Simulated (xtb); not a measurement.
xtb 6.7.1, GFN1-xTB: Si(H)3(NiPr2) cation (CC(C)N([SiH3])C(C)C), charge +1, multiplicity 2, 25 atoms. The geometry is a generated start, not checked to be a minimum at this level.

| Property | Value |
|---|---|
| method | GFN1-xTB |
| --acc | 1 (default) |
| --etemp (K) | 300 (default) |
| detailed input (--input) | none: ANC optimiser, Lindh (1995) Hessian, microcycle=20, maxdispl=1.0, hlow=0.01 (default) |
| basis functions | 72 |
| valence electrons | 49 |

```xyz
25

Si     0.0362     2.4792    -0.0537
N      0.0345     0.7645     0.0770
C     -1.2459     0.1019     0.2794
C     -1.5964    -0.9860    -0.7361
C     -1.4193    -0.4174     1.7127
C      1.2675     0.0467    -0.2044
C      1.4129    -0.3685    -1.6756
C      1.5498    -1.1391     0.7173
H      1.3587     2.9414     0.3644
H     -0.9989     2.9948     0.8446
H     -0.2398     2.9750    -1.4134
H     -1.9951     0.8911     0.1470
H     -0.9660    -1.8630    -0.6240
H     -2.6294    -1.2937    -0.5800
H     -1.5032    -0.6038    -1.7489
H     -0.8236    -1.3051     1.9003
H     -2.4636    -0.6658     1.8856
H     -1.1242     0.3576     2.4171
H      2.0608     0.7803    -0.0191
H      0.7727    -1.2084    -1.9289
H      1.1614     0.4713    -2.3193
H      2.4441    -0.6580    -1.8705
H      1.4763    -0.8359     1.7581
H      2.5622    -1.4941     0.5351
H      0.8683    -1.9653     0.5356
```

Charge 1 and multiplicity 2 are set for this test and not shown to be the ground state. GFN-xTB has no spin term: --uhf 1 sets the occupations alone.

The structure is relaxed from this start with --opt LEVEL for the levels crude, sloppy, loose, lax, normal, tight, vtight, extreme, once each. Up to the end of the extreme run atoms move by at most 0.83 Å along an axis.

Task: Which level is enough to come within 5 meV of the tightest end point?

Result: lax: 26 cycles against 40, ending 1.1 meV above.

```tsv
level	cycles	energy above the extreme run (meV)	gradient norm (eV/Å)
crude	4	39	0.31
sloppy	6	33	0.14
loose	7	32	0.16
lax	26	1.1	0.13
normal	29	0.076	0.027
tight	31	0.018	0.0094
vtight	38	under 0.01	0.0032
extreme	40	—	0.0012
```
